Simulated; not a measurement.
Formation energies of neutral defects against the elements (graphite for carbon, diatomic gases, S8), in metastable TiSi2 (Cmcm) (eV), each at one geometry relaxed with PBE and evaluated with PBE, r2SCAN. Details: 144-site cell; 3×3×4 shifted k-points; no Hubbard U; not converged in cell size; the relaxation kept the symmetry of the starting site; flagged in the runs: for some of the defects a host that isn't quite at rest in this cell. The rows are drawn at random from this host's settled ones; left out are rows whose spin state changes with the functional.

| defect | x: PBE (eV) | y: r2SCAN (eV) |
|---|---|---|
| Si vacancy [the Si(1) site] | 1.03 | 1.09 |
| B on the Si site [the Si(1) site] | 1.20 | 1.29 |
| Mo on the Ti site | 1.25 | 1.33 |
| Ti vacancy | 2.71 | 3.01 |
| Si on the Ti site | 4.34 | 4.92 |
| Ti on the Si site [the Si(1) site] | 0.96 | ? |

Fit a straight line to the 5 complete rows and predict the last.

Means: x = 2.106, y = 2.328; Sxx = 8.0669, Sxy = 9.3293. Slope 9.3293 / 8.0669 = 1.16, intercept 2.328 − 1.16 × 2.106 = -0.11 eV; the rows scatter by 0.01 eV about the line, and R² = 1.00. Prediction: -0.11 + 1.16 × 0.96 = 1.00 eV. The calculation gave 0.87 eV, 0.13 eV below the line, outside twice its scatter.
